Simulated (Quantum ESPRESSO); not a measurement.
**Worked example: self-consistent single point of YbB2Ru3 (P6/mmm, 6 atoms in the cell) in Quantum ESPRESSO**

Computed with PBEsol, SSSP 1.1.2 efficiency (PBE) pseudopotentials (plane waves; Quantum ESPRESSO 7.5).

This input was run:

```fortran
&control
  calculation = 'scf',
  prefix = 'scf',
  outdir = './tmp/',
  pseudo_dir = './',
  tprnfor = .true.,
  tstress = .true.,
/
&system
  ibrav = 0,
  nat = 6,
  ntyp = 3,
  ecutwfc = 60,
  ecutrho = 480,
  occupations = 'smearing',
  smearing = 'fermi-dirac',
  degauss = 0.0073499,
  input_dft = 'pbesol',
/
&electrons
  conv_thr = 1.0d-10,
  mixing_beta = 0.7,
/
ATOMIC_SPECIES
Yb   173.0540  Yb.GGA-PBE-paw-v1.0.UPF
B     10.8100  b_pbe_v1.4.uspp.F.UPF
Ru   101.0700  Ru_ONCV_PBE-1.0.oncvpsp.upf
ATOMIC_POSITIONS crystal
Yb    0.000000000    0.000000000    0.000000000
B     0.666666667    0.333333333    0.000000000
B     0.333333333    0.666666667    0.000000000
Ru    0.000000000    0.500000000    0.500000000
Ru    0.500000000    0.000000000    0.500000000
Ru    0.500000000    0.500000000    0.500000000
K_POINTS automatic
6 6 9  0 0 0
CELL_PARAMETERS angstrom
   5.588931447     0.000000000     0.000000000
  -2.794465723     4.840156613     0.000000000
   0.000000000     0.000000000     2.962003000
```

Output (repeated stretches shortened):

```
     Message from routine setup:
     using ibrav=0 with symmetry is DISCOURAGED, use correct ibrav instead
     G-vector sticks info
     --------------------
     sticks:   dense  smooth     PW     G-vecs:    dense   smooth      PW
     Sum        3679    1843    547                96093    33957    5361

     bravais-lattice index     =            0
     lattice parameter (alat)  =      10.5615  a.u.
     unit-cell volume          =     540.7173 (a.u.)^3
     number of atoms/cell      =            6
     number of atomic types    =            3
     number of electrons       =        78.00
     number of Kohn-Sham states=           47
     kinetic-energy cutoff     =      60.0000  Ry
     charge density cutoff     =     480.0000  Ry
     scf convergence threshold =      1.0E-10
     mixing beta               =       0.7000
     number of iterations used =            8  plain     mixing
     Exchange-correlation= PBESOL
                           (   1   4  10   8   0   0   0)

     crystal axes: (cart. coord. in units of alat)
               a(1) = (   1.000000   0.000000   0.000000 )
               a(2) = (  -0.500000   0.866025   0.000000 )
               a(3) = (   0.000000   0.000000   0.529977 )

     reciprocal axes: (cart. coord. in units 2 pi/alat)
               b(1) = (  1.000000  0.577350 -0.000000 )
               b(2) = (  0.000000  1.154701  0.000000 )
               b(3) = (  0.000000 -0.000000  1.886876 )

     ./Yb.GGA-PBE-paw-v1.0.UPF
     Pseudo is Projector augmented-wave + core cor, Zval = 24.0
     Shape of augmentation charge: BESSEL
     Using radial grid of 1117 points,  8 beta functions with:
     Q(r) pseudized with 0 coefficients

     ./b_pbe_v1.4.uspp.F.UPF
     Pseudo is Ultrasoft + core correction, Zval =  3.0
     Using radial grid of  781 points,  4 beta functions with:
     Q(r) pseudized with  8 coefficients,  rinner =    1.100   1.100   1.100

     ./Ru_ONCV_PBE-1.0.oncvpsp.upf
     Pseudo is Norm-conserving, Zval = 16.0
     Using radial grid of 1458 points,  6 beta functions with:

     atomic species   valence    mass     pseudopotential
     Yb               24.00   173.05400     Yb( 1.00)
     B                 3.00    10.81000     B ( 1.00)
     Ru               16.00   101.07000     Ru( 1.00)

     24 Sym. Ops., with inversion, found

   Cartesian axes

     site n.     atom                  positions (alat units)
         1        Yb     tau(   1) = (   0.0000000   0.0000000   0.0000000  )
         2        B      tau(   2) = (   0.5000000   0.2886751   0.0000000  )
         3        B      tau(   3) = (  -0.0000000   0.5773503   0.0000000  )
         4        Ru     tau(   4) = (  -0.2500000   0.4330127   0.2649883  )
         5        Ru     tau(   5) = (   0.5000000   0.0000000   0.2649883  )
         6        Ru     tau(   6) = (   0.2500000   0.4330127   0.2649883  )

     number of k points=    35  Fermi-Dirac smearing, width (Ry)=  0.0073
                       cart. coord. in units 2pi/alat
        k(    1) = (   0.0000000   0.0000000   0.0000000), wk =   0.0061728
        k(    2) = (   0.0000000   0.0000000   0.2096529), wk =   0.0123457
        k(    3) = (   0.0000000   0.0000000   0.4193057), wk =   0.0123457
   [... 32 lines left out ...]

     Dense  grid:    96093 G-vectors     FFT dimensions: (  75,  75,  40)

     Smooth grid:    33957 G-vectors     FFT dimensions: (  54,  54,  27)

     Initial potential from superposition of free atoms

     starting charge      77.9938, renormalised to      78.0000

     Self-consistent Calculation

     iteration #  1     ecut=    60.00 Ry     beta= 0.70
     Davidson diagonalization with overlap
     ethr =  1.00E-02,  avg # of iterations =  2.5

     Threshold (ethr) on eigenvalues was too large:
     Diagonalizing with lowered threshold

     Davidson diagonalization with overlap
     ethr =  4.16E-04,  avg # of iterations =  3.6

     total energy              =   -1580.21683018 Ry
     estimated scf accuracy    <       0.33872229 Ry

     iteration #  2     ecut=    60.00 Ry     beta= 0.70
     Davidson diagonalization with overlap
     ethr =  4.34E-04,  avg # of iterations =  8.5

     total energy              =   -1578.70851035 Ry
     estimated scf accuracy    <     126.12331245 Ry

     iteration #  3     ecut=    60.00 Ry     beta= 0.70
     Davidson diagonalization with overlap
     ethr =  4.34E-04,  avg # of iterations =  5.3

     total energy              =   -1580.31030344 Ry
     estimated scf accuracy    <       4.88676527 Ry

   [... 14 blocks of this kind left out ...]

     iteration # 18     ecut=    60.00 Ry     beta= 0.70
     Davidson diagonalization with overlap
     ethr =  7.06E-13,  avg # of iterations =  2.0

     total energy              =   -1580.52834398 Ry
     estimated scf accuracy    <          1.4E-09 Ry

     iteration # 19     ecut=    60.00 Ry     beta= 0.70
     Davidson diagonalization with overlap
     ethr =  7.06E-13,  avg # of iterations =  1.0

     End of self-consistent calculation

          k = 0.0000 0.0000 0.0000 (  4255 PWs)   bands (ev):

   -53.9193 -53.8631 -53.8631 -33.0723 -24.3404 -23.9253 -23.9253 -23.7996
   -23.7356 -23.7356 -23.5885 -23.5885 -23.4627  -5.1825  -5.1825  -4.7461
     8.3118  12.7382  12.7523  12.7523  13.5507  13.9411  14.3504  15.1549
    15.1549  17.2431  17.2431  17.7433  17.7433  17.7901  17.7901  17.8451
    17.8451  17.9256  17.9627  17.9627  17.9701  18.0417  18.6486  18.6486
    18.9873  20.2085  20.2520  20.9965  21.7926  21.7926  24.4257

          k = 0.0000 0.0000 0.2097 (  4232 PWs)   bands (ev):

   -53.9172 -53.8610 -53.8610 -33.0615 -24.3369 -23.9220 -23.9220 -23.8276
   -23.7620 -23.7620 -23.5860 -23.5860 -23.4606  -5.1650  -5.1650  -4.9093
     8.5367  12.0440  13.0269  13.0269  13.6252  14.5092  14.6647  15.2957
    15.2957  16.1209  16.1209  17.7395  17.7395  17.8281  17.8281  17.8995
    17.9713  17.9848  18.0323  18.0323  18.3411  18.3411  18.8332  18.9653
    18.9653  20.2614  20.4786  21.0475  21.7067  21.7067  24.0459

   [... 33 blocks of this kind left out ...]

     the Fermi energy is    18.4398 ev

!    total energy              =   -1580.52834398 Ry
     estimated scf accuracy    <          2.6E-12 Ry
     smearing contrib. (-TS)   =      -0.02025383 Ry
     internal energy E=F+TS    =   -1580.50809014 Ry

     The total energy is F=E-TS. E is the sum of the following terms:
     one-electron contribution =    -465.52910608 Ry
     hartree contribution      =     246.39247575 Ry
     xc contribution           =    -102.63647588 Ry
     ewald contribution        =    -782.18983544 Ry
     one-center paw contrib.   =    -476.54514850 Ry

     convergence has been achieved in  19 iterations

     Forces acting on atoms (cartesian axes, Ry/au):

     atom    1 type  1   force =     0.00000000   -0.00000000    0.00000000
   [... zero for the other atoms too ...]

     Total force =     0.000000     Total SCF correction =     0.000000

          total   stress  (Ry/bohr**3)                   (kbar)     P=      -98.94
  -0.00077603   0.00000000  -0.00000000         -114.16        0.00       -0.00
   0.00000000  -0.00077603  -0.00000000            0.00     -114.16       -0.00
   0.00000000   0.00000000  -0.00046570            0.00        0.00      -68.51

   JOB DONE.
```

The run converged in 19 iterations.

The starting cell comes from a database of computed structures (which also holds hypothetical and non-ambient phases and stackings), without a prior relaxation at this level. Its lattice was rescaled by a random factor within 2.5 % of one. Spin polarisation is off. With a pressure of about -10 GPa the cell is away from its equilibrium volume at this level.

Cost on one core of a shared machine: roughly 5 min.
